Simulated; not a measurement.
A 71-atom cell of N vacancy + O on the N site in epsilon TaN, charge 0, off equilibrium (a step of a relaxation). Method: PBE, PAW (plane waves to 420 eV). 4×4×4 Γ-centred k-points, no spin polarisation. The relaxation began from host sites. No random moves were made, so the site's symmetry is held.

```
71
Lattice="10.455 0.000 0.000 -5.227 9.054 0.000 0.000 0.000 8.764" Properties=species:S:1:pos:R:3 pbc="T T T"
Ta     0.000     0.000     0.000
Ta     0.000     3.018     1.461
Ta     2.614     1.509     1.461
N      2.051     0.000     0.000
O      1.588     2.751     0.000
Ta     0.000     0.000     2.921
Ta     0.000     3.018     4.382
Ta     2.614     1.509     4.382
N     -1.026     1.776     2.921
N      2.051     0.000     2.921
N      1.588     2.751     2.921
Ta     0.000     0.000     5.843
Ta     0.000     3.018     7.303
Ta     2.614     1.509     7.303
N     -1.026     1.776     5.843
N      2.051     0.000     5.843
N      1.588     2.751     5.843
Ta    -2.614     4.527     0.000
Ta    -2.614     7.545     1.461
Ta     0.000     6.036     1.461
N     -3.639     6.303     0.000
N     -0.562     4.527     0.000
N     -1.026     7.277     0.000
Ta    -2.614     4.527     2.921
Ta    -2.614     7.545     4.382
Ta     0.000     6.036     4.382
N     -3.639     6.303     2.921
N     -0.562     4.527     2.921
N     -1.026     7.277     2.921
Ta    -2.614     4.527     5.843
Ta    -2.614     7.545     7.303
Ta     0.000     6.036     7.303
N     -3.639     6.303     5.843
N     -0.562     4.527     5.843
N     -1.026     7.277     5.843
Ta     5.227     0.000     0.000
Ta     5.227     3.018     1.461
Ta     7.841     1.509     1.461
N      4.202     1.776     0.000
N      7.279     0.000     0.000
N      6.815     2.751     0.000
Ta     5.227     0.000     2.921
Ta     5.227     3.018     4.382
Ta     7.841     1.509     4.382
N      4.202     1.776     2.921
N      7.279     0.000     2.921
N      6.815     2.751     2.921
Ta     5.227     0.000     5.843
Ta     5.227     3.018     7.303
Ta     7.841     1.509     7.303
N      4.202     1.776     5.843
N      7.279     0.000     5.843
N      6.815     2.751     5.843
Ta     2.614     4.527     0.000
Ta     2.614     7.545     1.461
Ta     5.227     6.036     1.461
N      1.588     6.303     0.000
N      4.665     4.527     0.000
N      4.202     7.277     0.000
Ta     2.614     4.527     2.921
Ta     2.614     7.545     4.382
Ta     5.227     6.036     4.382
N      1.588     6.303     2.921
N      4.665     4.527     2.921
N      4.202     7.277     2.921
Ta     2.614     4.527     5.843
Ta     2.614     7.545     7.303
Ta     5.227     6.036     7.303
N      1.588     6.303     5.843
N      4.665     4.527     5.843
N      4.202     7.277     5.843
```

Which atoms (counted from 1) feel the largest forces, and how much energy is released by the end of this relaxation?


```json
[
 {"atom": "Ta1", "Fx": "-0.64", "Fy": "0.94", "Fz": "0.00", "size (eV/Å)": "1.13"},
 {"atom": "Ta3", "Fx": "0.20", "Fy": "-0.59", "Fz": "0.82", "size (eV/Å)": "1.03"},
 {"atom": "Ta14", "Fx": "0.20", "Fy": "-0.59", "Fz": "-0.82", "size (eV/Å)": "1.03"},
 {"atom": "Ta54", "Fx": "0.40", "Fy": "0.60", "Fz": "0.00", "size (eV/Å)": "0.72"},
 {"atom": "Ta18", "Fx": "0.33", "Fy": "-0.61", "Fz": "0.00", "size (eV/Å)": "0.70"}
]
```
Relaxation lowers the energy by 0.29 eV.
